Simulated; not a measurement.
Cu on the 1x1 (001) (indexed on the two-atom tetragonal cell) surface of TiAl (cut with top plane Al), one in a 2x2 cell, energies for each (31.9 Å²). Energies are against an atom of fcc Cu, without zero-point or thermal terms; each row is named by its start. Symmetry kept the Cu from sliding sideways off its starting site, so the top and bridge sites need not be stable minima.

All values below come from PBE (plane waves to 420 eV, PAW).

Q: Which site binds most strongly?
A) top Al
B) bridge Al-Al (span 2.8 Å)
C) hollow Al-Al-Al-Al over Ti at depth 1.9 Å

A: C, hollow Al-Al-Al-Al over Ti at depth 1.9 Å. Adsorption energies: hollow Al-Al-Al-Al over Ti at depth 1.9 Å 0.12 eV; bridge Al-Al (span 2.8 Å) 0.77 eV; top Al 1.21 eV.
